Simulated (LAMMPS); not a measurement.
LAMMPS 22 Jul 2025, classical MD, EAM (W_zhou.eam.alloy): W, 128000 atoms.

```text
units metal
atom_style atomic
read_data unit.data
replicate 40 40 40
pair_style eam/alloy
pair_coeff * * W_zhou.eam.alloy W
velocity all create 1600 4928 dist gaussian loop geom
fix 1 all nve
fix 2 all langevin 800 800 0.08 9876 zero yes
timestep 0.002
thermo 100
run 300
reset_timestep 0
write_restart start.rst
```

```text
read_restart start.rst
pair_style eam/alloy
pair_coeff * * W_zhou.eam.alloy W
neighbor 2.0 bin
neigh_modify every 1 delay 0 check yes
fix 1 all nve
timestep 0.002
thermo_style custom step temp pe etotal press
thermo_modify format float %.10g
thermo 100
group probe id 1:48
dump probe probe custom 1000000 forces.txt id fx fy fz
dump_modify probe sort id format float %.8g
run 500
```

box: 126.6 × 126.6 × 126.6 Å.

start: generated bcc lattice, warmed in an untimed run.

Compared values: energy and forces of the first step, drift over the run.

Hardware: Arm Neoverse V2, 96 cores on 1 socket, no SMT, 1 L3 cache group; 94 cores' worth of CPU time may be used.

Times are wall-clock medians of two to five runs, from launch to exit, with nothing else on the machine. Processes are pinned to neighbouring cores unless said otherwise. Build: PyPI wheel: MPICH, OPENMP and OPT packages. Other compilers and libraries give other times. Scratch files lie in a memory file system. A preparatory run goes ahead and isn't timed.

Measured:

```json
[
 {"cores": "4", "layout": "4 ranks", "wall time": "42 s"},
 {"cores": "8", "layout": "8 ranks", "wall time": "21 s"},
 {"cores": "16", "layout": "16 ranks", "wall time": "11 s"},
 {"cores": "32", "layout": "32 ranks", "wall time": "5.8 s"},
 {"cores": "64", "layout": "64 ranks", "wall time": "3.2 s"}
]
```

Problem. Fit T(p) = s + w/p to these times and predict the runs with 48 ranks and with 88 ranks. How well does the fit hold?

Solution. A fit of relative deviations gives s = 0.63 s and w = 160 core-seconds; it misses the rows shown by at most 1 %.

| cores | layout | fit | measured | measured against fit |
|---|---|---|---|---|
| 48 | 48 ranks | 4.1 s | 4.1 s | +1 % |
| 88 | 88 ranks | 2.5 s | 2.7 s | +8 % |

Efficiency, counted from 4 cores, stays above one half up to 88 cores, the most tried. The shortest time, 2.7 s, comes at 88 cores. The share that grows most is that of start and exit outside the program's clock: from 0.76 % of the time on 4 cores to 14 % on 88. The largest part on 88 cores, pair forces (Pair), takes 41 s on 4 and 2.1 s there.
